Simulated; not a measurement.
## ZnSnP2: response to strain

Start from ZnSnP2 in the chalcopyrite structure (space group I-42d, No. 122; a = 5.702 Å, c = 11.436 Å). Axes: x, y, z lie along a, b, c of the conventional cell.

Strains are applied to the cell and any free atomic positions relax.

Computed with plane-wave PAW DFT at the PBE level (unnamed code 420 eV), no SOC.

Candidates:
(a) strain tensor (xx, yy, zz, yz, xz, xy) = (−1.37, +1.14, −0.46, −0.44, −0.14, −1.09) %
(b) uniaxial strain ε_zz = −5.79 %
(c) tensor shear ε_yz = +1.85 %
(d) isotropic strain −2.83 %

Notes on the quantities. energy relative to the base: free energy F.

**Question.** Order them by energy relative to the base, lowest first.

**Answer.** (a) strain tensor (xx, yy, zz, yz, xz, xy) = (−1.37, +1.14, −0.46, −0.44, −0.14, −1.09) % (+3.5 meV/atom), (c) tensor shear ε_yz = +1.85 % (+5.0 meV/atom), (b) uniaxial strain ε_zz = −5.79 % (+26 meV/atom), (d) isotropic strain −2.83 % (+38 meV/atom)

Stability against distortions was not tested.
